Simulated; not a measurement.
Here is the system:

End structure of the (11-20) surface of W2C in its 1x1 cell (cut with top plane 3 C, bottom plane 3 C), outermost plane spacing 0.87 Å in the ideal cut (one of several cuts of this face), with 3 C a cell over the bulk's ratio:

```
CELL_PARAMETERS angstrom
      4.77666     0.00000     0.00000
      0.00000     9.08017     0.00000
      0.00000     0.00000    26.50000
ATOMIC_POSITIONS crystal
  C  0.02641 0.50000 0.30900
  C  0.47663 0.82629 0.30653
  C  0.47663 0.17371 0.30653
  W  0.23292 0.67407 0.33837
  W  0.23292 0.32593 0.33837
  W  0.28010 0.00000 0.33566
  W  0.76882 0.50000 0.37012
  W  0.75053 0.82875 0.36751
  W  0.75053 0.17125 0.36751
  C  0.99896 0.00000 0.39837
  C  0.49730 0.33457 0.40097
  C  0.49730 0.66543 0.40097
  W  0.24569 0.16388 0.43486
  W  0.24569 0.83612 0.43486
  W  0.24811 0.50000 0.43529
  W  0.75151 0.00000 0.46515
  W  0.75155 0.33174 0.46713
  W  0.75155 0.66826 0.46713
  C  0.00000 0.50000 0.50000
  C  0.50000 0.83500 0.50000
  C  0.50000 0.16500 0.50000
  W  0.24845 0.66826 0.53287
  W  0.24845 0.33174 0.53287
  W  0.24849 0.00000 0.53485
  W  0.75189 0.50000 0.56471
  W  0.75431 0.83612 0.56514
  W  0.75431 0.16388 0.56514
  C  0.00104 0.00000 0.60163
  C  0.50270 0.33457 0.59903
  C  0.50270 0.66543 0.59903
  W  0.24947 0.17125 0.63249
  W  0.24947 0.82875 0.63249
  W  0.23118 0.50000 0.62988
  W  0.71990 0.00000 0.66434
  W  0.76708 0.32593 0.66163
  W  0.76708 0.67407 0.66163
  C  0.97359 0.50000 0.69100
  C  0.52337 0.82629 0.69347
  C  0.52337 0.17371 0.69347
```

Model: 39-atom slab, C15W24, 10.5 Å thick at the start (thin: gaps and levels are the slab's own), 8x4x1 mesh, Fermi-Dirac 0.1 eV, dipole correction, all atoms relaxed; held to the start's symmetry, so lower structures may exist; no spin, no spin-orbit, no U.

Q: Give the work function of the top face at the level PBE.

A: 5.63 eV
